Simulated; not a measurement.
# HfS3 (P2₁/m, No. 11, 8 atoms in the cell)

Calculation: r²SCAN+SOC (plane waves, PAW).

Numerical settings: plane-wave cutoff 560 eV, 8×10×4 k mesh (along the axes of the cell as run), Fermi–Dirac smearing 0.01 eV, PAW data made under PBE.

Cell (relaxed with PBEsol):

```
CELL_PARAMETERS angstrom
      5.03853     0.00000     0.01520
      0.00000     3.56742     0.00000
     -1.15654     0.00000     9.00823
ATOMIC_POSITIONS crystal
  Hf 0.28417 0.75000 0.65259
  Hf 0.71583 0.25000 0.34741
  S  0.88511 0.75000 0.17661
  S  0.11489 0.25000 0.82339
  S  0.23805 0.25000 0.44668
  S  0.76195 0.75000 0.55332
  S  0.53007 0.25000 0.82370
  S  0.46993 0.75000 0.17630
```

- band gap: 1.36 eV (indirect)
- smallest direct gap on the k points sampled: 1.47 eV
- direct gap at Γ: 1.51 eV

Note: cell and atoms aren't relaxed at this level (largest force component 0.21 eV/Å, pressure 2.6 GPa); the cell has widely spaced layers and the level no dispersion term, so their spacing and the moduli can rest on weak binding.

The computed numbers hold no vibrational or temperature effects.

The program is a code for electronic structure.
